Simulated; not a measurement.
Consider the energy of one form of ZrGeO3 over another. The value is E(A) − E(B), in meV per atom.

A: ZrGeO3 (Pnma), 20 atoms in the cell, strained in plane: a, b and their angle held; this is a structure built by hand that this text hasn't matched to a measured one, k-point mesh 6×6×4 on the run's own vectors.
```yaml
crystal:
  lattice:
    - [5.58317, 0.00000, -0.00002]
    - [0.00000, 5.58317, -0.00001]
    - [-0.00003, -0.00002, 8.37021]
  atoms:
    - { symbol: Ge, position: [0.40380, 0.53511, 0.75262] }
    - { symbol: Ge, position: [0.59976, 0.46703, 0.25262] }
    - { symbol: Ge, position: [0.09975, 0.03509, 0.25267] }
    - { symbol: Ge, position: [0.90385, 0.96704, 0.75267] }
    - { symbol: Zr, position: [0.50175, 0.00120, 0.50276] }
    - { symbol: Zr, position: [0.00180, 0.50119, 0.50255] }
    - { symbol: Zr, position: [0.00179, 0.50096, 0.00256] }
    - { symbol: Zr, position: [0.50184, 0.00095, 0.00276] }
    - { symbol: O, position: [0.56139, 0.06167, 0.75269] }
    - { symbol: O, position: [0.44223, 0.94049, 0.25269] }
    - { symbol: O, position: [0.94222, 0.56166, 0.25260] }
    - { symbol: O, position: [0.06134, 0.44049, 0.75261] }
    - { symbol: O, position: [0.80180, 0.79758, 0.94818] }
    - { symbol: O, position: [0.20177, 0.20440, 0.05713] }
    - { symbol: O, position: [0.70179, 0.29760, 0.05712] }
    - { symbol: O, position: [0.30179, 0.70443, 0.94817] }
    - { symbol: O, position: [0.30178, 0.70455, 0.55711] }
    - { symbol: O, position: [0.70178, 0.29773, 0.44816] }
    - { symbol: O, position: [0.20178, 0.20456, 0.44816] }
    - { symbol: O, position: [0.80183, 0.79776, 0.55710] }
```

B: ZrGeO3 (P4mm), 5 atoms in the cell, strained in plane: a, b and their angle held; this is a structure built by hand that this text hasn't matched to a measured one, k-point mesh 8×8×8 on the run's own vectors.
```
ZrGeO3
1.0
    3.94790     0.00000     0.00000
    0.00000     3.94790     0.00000
    0.00000     0.00000     4.47537
Ge Zr O
1 1 3
Direct
  0.00000   0.00000   0.14759
  0.50000   0.50000   0.53825
  0.50000   0.50000   0.96009
  0.50000   0.00000   0.39636
  0.00000   0.50000   0.39636
```

All numbers come from an electronic-structure code, plane waves with PAW, the program's default PAW set, cutoff 420 eV, 500 eV for r2SCAN. The structures are at rest with r2SCAN, within the held lattices; other levels are single points on them. HSE06 runs on coarser k-point meshes, mended by the r2SCAN difference between the two meshes. Neutral cells; Fermi-Dirac smearing of at most 0.05 eV in the solids, energies taken to zero width. The lattices are those relaxed with r2SCAN or held as stated, so at other levels the solids can be strained, which adds to the spread. Larger cells are relaxed on a coarser mesh till forces fall under 0.03 eV/Å, which some starts already meet. A dispersion term (D3(BJ), or D4 for r2SCAN) was computed beside these levels and is taken off wherever the name lacks it. The PAW files were made for PBE and serve at the other functionals too. Space groups of crystals are read within 0.01 Å. No zero-point or thermal terms. No structure search was made; lower ones may exist. No phonons were computed, so the higher form may be unstable once its symmetry is let go.

Task: Predict the value from HSE06.

Result: -130 meV/atom for A less B, so ZrGeO3 (Pnma) (A) lies lower.

Task: List the value at the remaining levels and say how far they part.

Result: 
```tsv
Level	value (meV/atom)	less HSE06
r2SCAN	-134	-4
```

The levels shown span only 4 meV/atom, too little to tell them apart.
